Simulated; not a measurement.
## Effect of pressure 3 GPa on ZnInGaO4

Consider ZnInGaO4 (space group R3m, No. 160; a = 3.315 Å, c = 25.751 Å (hexagonal axes)). This is an ordered model cell with Ga and Zn in separate layers; in the real crystal they share the same sites at random.

One thing is altered: a hydrostatic pressure of 3 GPa.

The values are results of PBEsol, no spin-orbit coupling, not measurements. k-mesh 12×12×12 (Γ-centred); smearing 0.05 eV (Fermi–Dirac).

```tsv
quantity	base	changed	shift
density	6.38 g/cm³	6.49 g/cm³	+0.11 g/cm³
lattice parameter a	3.315 Å	3.297 Å	-0.018 Å
c/a ratio	7.769	7.766	-0.003
shortest interatomic distance	1.914 Å	1.903 Å	-0.0105 Å
enthalpy H = E + PV relative to the base's energy	–	+0.22 eV/atom	–
band gap (an upper bound: an edge found on the path is not a true extremum; the changed cell)	1.17 eV	1.24 eV	+0.064 eV
```

Load acts through the strain it causes; cell and atoms are relaxed under it. Semilocal Kohn–Sham gaps tend to fall short of experiment. Whether these cells are dynamically stable was not tested.
